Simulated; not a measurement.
# ZnCu2SnS4: pressure series

Consider ZnCu2SnS4 (space group I-4, No. 82; a = 5.317 Å, c = 10.643 Å).

Cell and atoms are relaxed at each pressure.

All numbers come from LDA, PAW, 420 eV (scalar-relativistic without spin-orbit coupling).

```
pressure (GPa)  volume per atom (Å³/atom)
--------------  -------------------------
0                                  18.809
0.9                                18.622
2.1                                18.389
4.5                                     ?
9                                  17.299
15                                 16.582
22.5                               15.864
30                                 15.279
```

### Question
Fit the third-order Birch–Murnaghan form P(V) = (3B₀/2)[(V₀/V)^(7/3) − (V₀/V)^(5/3)]·[1 + (3/4)(B₀′ − 4)((V₀/V)^(2/3) − 1)] (squares taken in P) to the rows shown and predict the withheld row.

### Answer
Least squares on the printed values gives V₀ = 18.808 Å³/atom, B₀ = 88.6 GPa, B₀′ = 4.7; this predicts 17.969 Å³/atom, and the run gives 17.967 Å³/atom, 0.002 lower.

Load acts through the strain it causes; cell and atoms are relaxed under it. Stability against distortions was not tested. No other phases were tried under pressure. All final runs are without spin polarisation.
